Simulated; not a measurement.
# PBE against r2SCAN: InSb, uniaxial strain ε_xx = +0.17 %

The reference is InSb in the zinc blende structure (space group F-43m, No. 216; a = 6.6350 Å). Axes: x, y, z lie along the cube axes.

(Cell as relaxed with PBE.)

Levels (PAW, earlier PAW set): PBE (420 eV, no spin-orbit coupling); r2SCAN (500 eV, no spin-orbit coupling).

Each level relaxes its own structure.

```json
[
 {"base": "volume per atom", "PBE": "36.51 Å³", "r2SCAN": "35.24 Å³"},
 {"base": "lattice parameter a", "PBE": "6.635 Å", "r2SCAN": "6.557 Å"},
 {"base": "band gap", "PBE": "zero", "r2SCAN": "zero"}
]
```

One thing is altered: the cell is stretched by 0.17 % along x with no lateral relaxation; the atoms relax in the strained cell.

```tsv
quantity	PBE	r2SCAN
shortest interatomic distance	2.875 Å	2.841 Å
energy relative to the base (free energy F)	0.0 meV/atom	0.0 meV/atom
band gap	zero	zero
pressure (mean of the normal stresses, compression positive)	-0.1 GPa	-0.1 GPa
```

PBE's shortest interatomic distance lies 0.034 Å above r2SCAN's (1.2 %); the two agree on the energy relative to the base, band gap and pressure. Neither level is exact; r2SCAN is the comparison here, not a measurement.

With Sb present, leaving out spin-orbit coupling can change the band edges. No phonon test of stability was made. All final runs are without spin polarisation. Gaps under 0.05 eV, about the width of the smearing, are given as zero. The zero or small gap of InSb can change with the level of theory.
